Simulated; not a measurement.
Band offsets of CdSe less MgTe at a (001) junction, both in the zinc blende type (MgTe and CdSe held in this type, which need not be the stable form) on the lattice of MgTe, left-cation interfaces, from a 6/6 superlattice relaxed at PBE. Every level ran on that geometry; hybrids on coarser meshes.

Levels used, each named beside its values: PBE (plane waves to 420 eV, PAW); HSE06 (plane waves to 420 eV, PAW). Geometries and values that name no level are of the first. Scalar-relativistic, without spin–orbit coupling; with elements this heavy it can move edges by tenths of an eV. Its k-point mesh 5×5×1, Fermi–Dirac width 0.01 eV. HSE06 ran on meshes of its own (4×4×3, 4×4×4, 4×4×1); its edges and gaps are taken over the mesh and over extra points off it, mostly where PBE has its edges.

| level | valence offset (eV) | conduction offset (eV) | alignment |
|---|---|---|---|
| PBE | +0.20 | -1.91 | type I |
| HSE06 edges, PBE line-up | ___ | ___ | ___ |
| HSE06 | ___ | ___ | – |

Problem. What belongs in the gaps?

Solution. 
- HSE06 edges, PBE line-up, valence offset (eV): +0.18
- HSE06 edges, PBE line-up, conduction offset (eV): -1.88
- HSE06 edges, PBE line-up, alignment: type I
- HSE06, valence offset (eV): +0.12
- HSE06, conduction offset (eV): -1.94

Against the last row, PBE's valence offset differs by +0.08 eV and its conduction offset by +0.03 eV (PBE less that row).
